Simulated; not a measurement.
The (100) surface of cubic BaSnO3 in its 1x1 cell (cut with top plane Ba + O, bottom plane Ba + O), relaxed from an ideal cut (the real face may reconstruct), outermost plane spacing 2.09 Å in the ideal cut (one of several cuts of this face), with 1 Ba, 1 O a cell over the bulk's ratio

Level of theory: HSE06, at the PBE geometry (plane waves to 420 eV, PAW).

Set-up: 17 atoms, Ba4O10Sn3, 12.5 Å thick at the start; mesh 4x4x1; 0.025 eV smearing; dipole correction on; single point; on the structure that PBE left under its start's symmetry; no spin, no spin-orbit, no U.

gap of the slab on its k-mesh: 2.76 eV
highest filled level below the top vacuum level: 4.74 eV
cost: very roughly 6 core-minutes
